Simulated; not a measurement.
Start from ZnSe in the zinc blende structure (space group F-43m, No. 216; a = 5.6333 Å). Axes: x, y, z lie along the cube axes.

Computed with PBEsol, no spin-orbit coupling.

For the base:

| Property | Result |
|---|---|
| Valence-band top at Γ | 0.00, 0.00, 0.00 eV |
| Valley order | Γ 1.24 eV; L along ⟨111⟩ 2.48 eV |
| Electron mass | 0.091 mₑ (at Γ) |

The change: a pure shear with ε_xy = ε_yx = 0.0057, atoms relaxed at fixed cell.

### Question
How does this affect the valence-band top at Γ?

### Answer
The valence-band top at Γ (three highest levels, from the VBM) goes from 0.00, 0.00, 0.00 eV to 0.00, -0.04, -0.07 eV.

### Question
Estimate the effect on the valley order.

### Answer
The valley order (the lowest conduction-band minima on the path, energy above the VBM, named in the base's zone) becomes Γ 1.20 eV; L along [1-11] 2.40 eV; L along [11-1] 2.49 eV (base: Γ 1.24 eV; L along ⟨111⟩ 2.48 eV).

### Question
How does this affect the energy relative to the base?

### Answer
The energy rises by 0.4 meV/atom.

### Question
Estimate the effect on the electron mass.

### Answer
The electron mass is still 0.091 mₑ (at Γ).

The levels and masses belong to the bands next to the band gap. The cells carry an imposed strain or load. Masses are band curvatures over ±0.01 Å⁻¹ around the edge. No phonon test of stability was made.
